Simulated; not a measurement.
MgS under load (space group R-3m), r2SCAN with spin-orbit coupling, rigid bands. Condition of this run: uniaxial stress along [111] of 2 GPa (compression positive) (the target of the relaxation). Band gap 3.36 eV, N_c = 1.71e19 cm⁻³ and N_v = 3.14e19 cm⁻³ at 300 K, conductivity masses of 0.366 mₑ (electrons) and 0.791 mₑ (holes), both averaged over directions. Under this stress the holes are much lighter along [111] than across it. Take k_BT = 0.02585 eV.

Task: What thermal injection velocity √(2k_BT/πm) limits a ballistic channel?

Result: 8.89e6 cm/s for electrons and 6.05e6 cm/s for holes, a ratio of √(m_h/m_e) = 1.47, for dilute carriers and the averaged masses. In a real channel the velocity depends on its direction, strongly so for holes.

Task: A film of it is 8 nm thick. Estimate the confinement energies in an infinite well.

Result: ħ²π²/(2m t²) = 0.376 eV·nm²/(m/mₑ × t²) gives 16.1 meV for electrons and 7.43 meV for holes, so the gap would widen to about 3.38 eV. Finite barriers and nonparabolic bands lower this, and with several valleys or bands the heaviest mass along the normal sets the lowest level, not this average.

Task: Find the intrinsic carrier density and the intrinsic Fermi level.

Result: n_i = √(N_c N_v) exp(−E_g/2k_BT) = 2.32e19 × exp(−64.99) = 1.4e-9 cm⁻³. The level lies (k_BT/2) ln(N_v/N_c) = 8 meV from mid-gap (positive towards the conduction band). Each 0.1 eV added to the gap lowers n_i by a factor of 6.9.

Rigid bands with the computed gap; masses take one relaxation time for all states.
